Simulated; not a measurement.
A structure of (Rh,Ir) alloy cell Ir3Rh (face-centred cubic start) off equilibrium:

```xyz
16
Lattice="3.8705 3.8710 3.8710 3.8705 -3.8711 3.8711 3.8705 -3.8710 -3.8710" Properties=species:S:1:pos:R:3 pbc="T T T"
Ir     5.8058    -5.7986     0.0083
Ir     3.8705    -1.9278    -1.9278
Ir     3.8896    -3.8619     0.0093
Ir     5.8058    -1.9426    -0.0263
Ir     5.8058    -3.8974     1.9286
Rh     7.7603    -1.9441     1.9270
Ir     1.9353    -1.9266    -0.0090
Ir     3.8705    -0.0102    -0.0102
Rh     3.8513    -1.9441     1.9270
Rh     5.8058     0.0308     1.9256
Rh     5.8058    -1.9455     3.9020
Ir     0.0000    -0.0102    -0.0102
Ir     1.9353     0.0082     1.9435
Ir     3.8705     1.9432     1.9432
Ir     3.8515     0.0092     3.8803
Ir     5.8058    -0.0091     5.8155
```

Level of theory: r2SCAN (plane waves to 500 eV, PAW). Scalar-relativistic, without spin–orbit coupling. Its k-point mesh 6×6×6, Fermi–Dirac width 0.05 eV.

**Question.** What forces act on the atoms (eV/Å, in the order given), and what is the pressure?

**Answer.** 
```tsv
atom	Fx	Fy	Fz
Ir1	0.000	-0.120	-0.133
Ir2	0.000	-0.098	-0.098
Ir3	-0.241	-0.086	-0.086
Ir4	0.000	0.105	0.279
Ir5	0.000	0.279	0.105
Rh6	-0.162	0.094	0.094
Ir7	0.000	-0.129	0.106
Ir8	0.000	0.128	0.128
Rh9	0.162	0.094	0.094
Rh10	0.000	-0.287	0.102
Rh11	0.000	0.102	-0.287
Ir12	0.000	0.128	0.128
Ir13	0.000	-0.133	-0.120
Ir14	0.000	-0.098	-0.098
Ir15	0.241	-0.086	-0.086
Ir16	0.000	0.106	-0.129
```

Pressure: -9.44 GPa.
